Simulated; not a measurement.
Starting structure for a constructed model of the (111) surface of fcc Au, a pseudomorphic layer of Re in the other hollow (bottom of the slab: a bare face, its two planes held).

```xyz
7
Lattice="2.9396 0.0000 0.0000 -1.4698 2.5458 0.0000 0.0000 0.0000 30.5000" Properties=species:S:1:pos:R:3 pbc="T T T"
Au     0.0000     1.6972     8.0188
Au     1.4698     0.8486    10.4189
Au     0.0000     0.0000    12.8191
Au     0.0000     1.6972    15.2193
Au     1.4698     0.8486    17.6194
Au     0.0000     0.0000    20.0196
Re     1.4698     0.8486    22.4812
```

These are PBE (plane waves to 420 eV, PAW) values and carry that method's errors.

Slab: 7 atoms, 14.5 Å thick at the start; k 15x15x1, smearing 0.1 eV, dipole-corrected; 2 atoms held, the rest relaxed; start symmetry kept, larger cells not searched; no spin, no spin-orbit, no U. Held atoms (counted from 1): 1, 2.

Problem. Which atoms move most when this structure relaxes, how far, and what energy is gained?

Solution. the energy falls by 0.15 eV. In PBE it lies 0.03 eV a 1x1 cell over the lowest computed structure of the same composition (a pseudomorphic layer of Re in the host's stacking). Moves over a fifth of the largest (Å, atoms counted from 1):

| atom | Δx | Δy | Δz |
|---|---|---|---|
| Re7 | 0.00 | 0.00 | -0.20 |
| Au6 | 0.00 | 0.00 | 0.04 |

Path of the relaxation:

```csv
step,E − E_final (eV),largest force component (eV/Å)
1,0.150,1.081
2,0.048,1.004
3,0.003,0.143
4,0.000,0.013
5,0.000,0.013
```
